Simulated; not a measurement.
Base system: ZnCu$_{2}$SnSe$_{4}$ (space group I-4, No. 82).

```
CELL_PARAMETERS angstrom
     -2.84961     2.84961     5.69125
      2.84961    -2.84961     5.69125
      2.84961     2.84961    -5.69125
ATOMIC_POSITIONS crystal
  Cu 0.00000 0.00000 0.00000
  Cu 0.75000 0.25000 0.50000
  Zn 0.25000 0.75000 0.50000
  Sn 0.50000 0.50000 0.00000
  Se 0.63688 0.62917 0.52591
  Se 0.10326 0.11097 0.47409
  Se 0.37083 0.89674 0.00771
  Se 0.88903 0.36312 0.99229
```

Level of theory: r2SCAN, no spin-orbit coupling.

One change was made to it. Results:

```tsv
quantity	base	after
shortest interatomic distance	2.411 Å	2.428 Å
density	5.63 g/cm³	4.36 g/cm³
```

What was done to the base?
A) Se → Br
B) Sn → Pt
C) Sn → Be

A, Se → Br. For comparison, the shortest interatomic distance in the other runs: Sn → Pt gives 2.369 Å; Sn → Be gives 2.229 Å.

No phonon test of stability was made. As relaxed here, ZnCu2SnBr4, ZnCu2PtSe4 and BeZnCu2Se4 are hypothetical phases, not in the database extracts checked. No Hubbard U is applied. All final runs are without spin polarisation. ZnCu2SnBr4 changed shape or symmetry markedly on relaxing and may have left the parent's structure type. ZnCu2PtSe4 has a high density of states at the Fermi level and may be magnetic at this level.
